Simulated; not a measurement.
```
CELL_PARAMETERS angstrom
      3.88195     0.00000     0.00000
      0.00000     6.39576     0.00000
      0.00000     0.00000    21.24702
ATOMIC_POSITIONS crystal
  Ga 0.00000 0.99489 0.00425
  P  0.00000 0.36230 0.00180
  Ga 0.50000 0.47822 0.05553
  P  0.50000 0.85399 0.05219
  Ga 0.50000 0.97822 0.15837
  P  0.50000 0.35399 0.16172
  Ga 0.00000 0.49489 0.20966
  P  0.00000 0.86230 0.21211
  Mg 0.00000 0.99859 0.32360
  S  0.00000 0.38482 0.31842
  Mg 0.50000 0.50712 0.37866
  S  0.50000 0.88810 0.38491
  Mg 0.50000 0.00556 0.49460
  S  0.50000 0.38830 0.48895
  Mg 0.00000 0.50568 0.54922
  S  0.00000 0.88842 0.55453
  Mg 0.00000 0.00568 0.66468
  S  0.00000 0.38842 0.65937
  Mg 0.50000 0.50556 0.71930
  S  0.50000 0.88830 0.72495
  Mg 0.50000 0.00712 0.83524
  S  0.50000 0.38810 0.82899
  Mg 0.00000 0.49859 0.89030
  S  0.00000 0.88482 0.89548
```

Computed with PBE (plane waves to 420 eV, PAW). Scalar-relativistic, without spin–orbit coupling; PBE gaps are too small against experiment. Its k-point mesh 6×4×1, Fermi–Dirac width 0.01 eV.

**Question.** This cell holds two materials in layers. Name them, and give its gap.

**Answer.** A (10-10) superlattice of 2 layers of GaP and 4 of MgS (both in the wurtzite type), in-plane lattice that of GaP; the cell holds Ga4P4Mg8S8 (GaP and MgS held in this type, which need not be the stable form).
* **strain of bulk MgS held on this lattice, in plane and along the normal**: -4.26 and -1.49 %, then +2.97 %
* **PBE gap of the superlattice over the mesh and listed points off it**: 1.85 eV
